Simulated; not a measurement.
Take InAs in the zinc blende structure (space group F-43m, No. 216) as the base.

```
InAs
1.0
    0.00000     3.09331     3.09331
    3.09331     0.00000     3.09331
    3.09331     3.09331     0.00000
As In
1 1
Direct
  0.75000   0.75000   0.75000
  0.00000   0.00000   0.00000
```

Cartesian axes are those of the cell as printed.

Level of theory: PBE, no spin-orbit coupling, earlier PAW set.

Before the change:

```
Property           Result
---------------  --------
Pressure          0.0 GPa
Volume per atom  29.60 Å³
```

The change: compressive biaxial strain of 0.20 % in the plane normal to [110], as in epitaxy on a mismatched substrate; the out-of-plane cell vector and the atoms relax.

Task: Predict the new energy relative to the base, pressure and volume per atom.

Result: The energy stays essentially unchanged; the pressure (mean of the normal stresses, compression positive) hardly moves (0.0 GPa against 0.1 GPa); the volume per atom shrinks by 0.08 Å³ to 29.52 Å³.

Whether these cells are dynamically stable was not tested. The final runs are not spin-polarised.
